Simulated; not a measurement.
Start of a relaxation of bcc Mo (0 0 1) on zinc-blende BP (0 0 1) (film strained to the substrate, started from cuts of the bulks and a machine-learned relaxation), prepared with a machine-learned potential:

```
CELL_PARAMETERS angstrom
      3.21621     0.00000    -0.07827
      0.00000     3.21621    -0.07339
      0.47633    -0.84213    21.89137
ATOMIC_POSITIONS crystal
  B  0.92772 0.00156 0.19084
  B  0.42739 0.47192 0.08911
  B  0.92578 0.08813 0.39749
  B  0.42792 0.54072 0.29430
  B  0.42899 0.62550 0.49956
  P  0.92793 0.48169 0.13861
  P  0.44490 0.95552 0.03583
  P  0.92813 0.56637 0.34579
  P  0.42850 0.01939 0.24256
  P  0.93181 0.73532 0.55366
  P  0.42655 0.10808 0.44909
  Mo 0.93902 0.78599 0.67067
  Mo 0.43325 0.26657 0.59216
  Mo 0.94353 0.86303 0.81059
  Mo 0.44367 0.32526 0.73834
  Mo 0.94522 0.92611 0.95082
  Mo 0.44326 0.39545 0.87986
```

The numbers are results of PBE (plane waves to 420 eV, PAW), not measurements. Scalar-relativistic, without spin–orbit coupling; the runs are not spin-polarised. Its k-point mesh 10×10×1, Fermi–Dirac width 0.05 eV.

Held fixed: cell quantities a, b, gamma; free forces relaxed under 0.04 eV/Å.

What does it relax into, and how much energy is released?

The energy falls by 0.666 eV, and the end has space group Pm.

```
CELL_PARAMETERS angstrom
      3.21631     0.00008    -0.07409
      0.00068     3.21673    -0.04477
      0.51364    -0.63901    22.25638
ATOMIC_POSITIONS crystal
  B  0.93371 0.98992 0.18942
  B  0.43381 0.45989 0.08714
  B  0.93359 0.05120 0.39359
  B  0.43362 0.51988 0.29155
  B  0.43349 0.58857 0.49734
  P  0.93378 0.47487 0.13819
  P  0.43382 0.94486 0.03596
  P  0.93359 0.53660 0.34259
  P  0.43368 0.00490 0.24040
  P  0.93354 0.77721 0.55066
  P  0.43356 0.07181 0.44501
  Mo 0.93369 0.83967 0.67478
  Mo 0.43377 0.32638 0.60164
  Mo 0.93411 0.88653 0.81195
  Mo 0.43407 0.36207 0.74390
  Mo 0.93382 0.91889 0.95040
  Mo 0.43391 0.40338 0.88477
```
